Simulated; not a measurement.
Results of r²SCAN+rVV10 (PAW) for rutile IrO2.

Settings: plane-wave cutoff 560 eV, 12×12×18 k mesh (along the axes of the cell as run), Fermi–Dirac smearing 0.05 eV, no spin polarisation, scalar-relativistic PAW data made under PBE.

Properties against volume:

Shape and atoms are relaxed at each volume.

```
V (Å³/atom)  P (GPa)  c (Å)  a (Å)
-----------  -------  -----  -----
10.111         13.41  3.137  4.397
10.322          6.33  3.148  4.435
10.533          0.00  3.159  4.472
10.743         -5.66  3.171  4.509
10.954        -10.70  3.182  4.545
```

Note: the bulk modulus comes from volumes at which shape and atoms were relaxed.
